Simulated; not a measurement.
Do energy and pressure agree? Two volumes of SnO2 (Cmm2, 6 atoms in the cell)

```
SnO2
1.0
    4.72578     0.00000     0.00000
    0.00000     4.72578     0.00000
    0.00000     0.00000     3.18043
Sn O
2 4
Direct
  0.00000   0.00000   0.01572
  0.50000   0.50000   0.50000
  0.30700   0.30700   0.00000
  0.80700   0.19300   0.50000
  0.19300   0.80700   0.50000
  0.69300   0.69300   0.00000
```

Level of theory: PBE (plane waves, PAW).

Settings: basis.ecutwfc = 1010 eV; kpoints.mp_grid.grid = 5 5 8; hamiltonian.xc = pbe; hamiltonian.pseudopotentials = {kind: paw} (the program's default PAW files); scf.occupations.method = fermi_dirac; scf.occupations.width = 0.01 eV. This cutoff ends a ladder whose last two steps agree within 1 meV/atom.

The second cell is the first with its lattice scaled by 0.98, at the same fractional positions.

The starting cell has typed, rounded lattice constants, without a prior relaxation at this level. Its lattice was rescaled by up to half a per cent. One atom was moved a little off its site on purpose. Forces in the first cell exceed 1 eV/Å. The program's pressure includes its estimate of the finite-basis (Pulay) stress.

| cell | volume (Å³/atom) | pressure (GPa) | F less the first cell's (meV/atom) |
|---|---|---|---|
| first | 11.8381 | 12.90 | 0.00 |
| second | 11.1419 | 29.65 | ? |

### Question
Estimate the energy of the second cell from the pressures, and the bulk modulus between the two volumes.

### Answer
With P = −dF/dV, the trapezoid gives ΔF ≈ −(P₁ + P₂)/2 · ΔV = −(21.275 GPa) · (-0.6962 Å³) = 92.45 meV/atom (1 eV/Å³ = 160.22 GPa). The modulus at fixed fractional positions is B = −ΔP/Δln V = 276 GPa, a mean over the interval; zero pressure lies outside it, so this is not the modulus at equilibrium. P(V) is curved, so the trapezoid lies high by about |ΔV|³·B·(1 + B′)/(12·V̄²) = 1.84 meV/atom for an assumed B′ = 4, which leaves 90.61 meV/atom. The runs gave 90.49 meV/atom, a miss of 0.12 meV/atom. Cases were kept where this miss is small, so the page shows the method and is no test of it.

Left out of this page: 15 runs of the series outside the window shown, repeating another row's setting, or not comparable.

Keys are those of the program.
